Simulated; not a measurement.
SiC: response to strain

Consider SiC in the zinc blende structure (space group F-43m, No. 216; a = 4.356 Å). Axes: x, y, z lie along the cube axes.

Strains are applied to the cell and any free atomic positions relax; under biaxial strain the out-of-plane vector relaxes too.

The values are results of DFT with r2SCAN, PAW potentials and a 500 eV plane-wave cutoff, no spin-orbit coupling, not measurements.

Candidates:
(a) biaxial strain −1.50 %, plane normal [001], relaxed out of plane
(b) biaxial strain −2.00 %, plane normal [001], relaxed out of plane
(c) biaxial strain −2.50 %, plane normal [001], relaxed out of plane
(d) biaxial strain −0.50 %, plane normal [001], relaxed out of plane
(e) biaxial strain −3.00 %, plane normal [001], relaxed out of plane

Notes on the quantities. energy relative to the base: free energy F.

Order them by energy relative to the base, lowest first.

(d) biaxial strain −0.50 %, plane normal [001], relaxed out of plane (+0.8 meV/atom), (a) biaxial strain −1.50 %, plane normal [001], relaxed out of plane (+6.9 meV/atom), (b) biaxial strain −2.00 %, plane normal [001], relaxed out of plane (+12 meV/atom), (c) biaxial strain −2.50 %, plane normal [001], relaxed out of plane (+20 meV/atom), (e) biaxial strain −3.00 %, plane normal [001], relaxed out of plane (+28 meV/atom)

Whether these cells are dynamically stable was not tested.
